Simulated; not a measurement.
# TiB2: response to strain

Start from TiB$_{2}$ (space group P6/mmm, No. 191; a = 3.032 Å, c = 3.224 Å; relaxed with 0.1 eV smearing). Axes: x lies along a and z along c of the hexagonal cell.

Strains are applied to the cell and any free atomic positions relax; under biaxial strain the out-of-plane vector relaxes too; under stress the whole cell relaxes.

Calculations: PBE, PAW, 420 eV (spin-orbit coupling left out), earlier PAW set.

Notes on the quantities. pressure: mean of the normal stresses, compression positive.

```csv
change,pressure,shortest interatomic distance,space group
base,0.0 GPa,1.751 Å,P6/mmm (No. 191)
"biaxial strain −2.21 %, plane normal [001], relaxed out of plane",[?],[?],P6/mmm (No. 191)
"biaxial strain −0.84 %, plane normal [001], relaxed out of plane",3.9 GPa,1.736 Å,P6/mmm (No. 191)
"biaxial strain +0.84 %, plane normal [001], relaxed out of plane",[?],[?],P6/mmm (No. 191)
"biaxial strain +2.07 %, plane normal [001], relaxed out of plane",-8.6 GPa,1.787 Å,P6/mmm (No. 191)
isotropic strain +3.48 %,-21.5 GPa,1.812 Å,P6/mmm (No. 191)
uniaxial strain ε_yy = +2.41 %,-6.1 GPa,1.763 Å,Cmmm (No. 65)
"uniaxial stress, 0.5 GPa compression along z",–,1.751 Å,P6/mmm (No. 191)
tensor shear ε_yz = −0.99 %,0.1 GPa,1.751 Å,C2/m (No. 12)
tensor shear ε_yz = +0.79 %,0.1 GPa,1.751 Å,C2/m (No. 12)
```

### Question
Some entries are withheld; estimate them.

### Answer

- biaxial strain −2.21 %, plane normal [001], relaxed out of plane, pressure: 10.8 GPa
- biaxial strain −2.21 %, plane normal [001], relaxed out of plane, shortest interatomic distance: 1.712 Å
- biaxial strain +0.84 %, plane normal [001], relaxed out of plane, pressure: -3.6 GPa
- biaxial strain +0.84 %, plane normal [001], relaxed out of plane, shortest interatomic distance: 1.765 Å

Beyond what the load breaks, stability against distortions was not tested. The final runs are not spin-polarised.
